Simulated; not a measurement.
O on the 1x1 (0001) surface of WC-type MoN (cut with top plane Mo), one in a 1x1 cell, energies for each (7.1 Å²). Energies are against ½ O2(g), without zero-point or thermal terms; each row is named by its start.

Host crystal: WC-type MoN, a metal or without a clear band gap (PBE).

The numbers are results of PBE (plane waves to 420 eV, PAW), not measurements.

Slab: 7 atoms (Mo4N3; 8 with the O), 8.4 Å thick at the start under the adsorbate (thin: gaps and levels are the slab's own); k 12x12x1, smearing 0.1 eV, dipole-corrected; 3 atoms held, the rest relaxed; each run with such symmetry as its start has; spin where the adsorbate may keep a moment, no spin-orbit, no U, no dispersion correction.

A negative adsorption energy means that the adsorbate is more stable on the surface than in its reference. Starts that drift may end in the same place. Heights count from the host atoms within 0.3 Å of the top one.

```
starting site              E_ads (eV)  height (Å)  nearest host atom (Å)  bonded to  Δ work function (eV)  lateral drift (Å)  moment (μB)
-------------------------  ----------  ----------  ---------------------  ---------  --------------------  -----------------  -----------
top Mo                          -2.78        1.67                Mo 1.67         Mo                  2.54                0.0          0.0
over N at depth 1.4 Å           -4.03        1.20                Mo 2.04       3 Mo                  0.98                0.0            –
hollow Mo-Mo-Mo                     ?        1.19                Mo 2.04       3 Mo                  1.76                0.0            –
bridge Mo-Mo (span 2.9 Å)       -4.03        1.19                Mo 2.04       3 Mo                  0.97                0.8            –
```

Fill in the missing entries.


- hollow Mo-Mo-Mo, E_ads (eV): -3.96
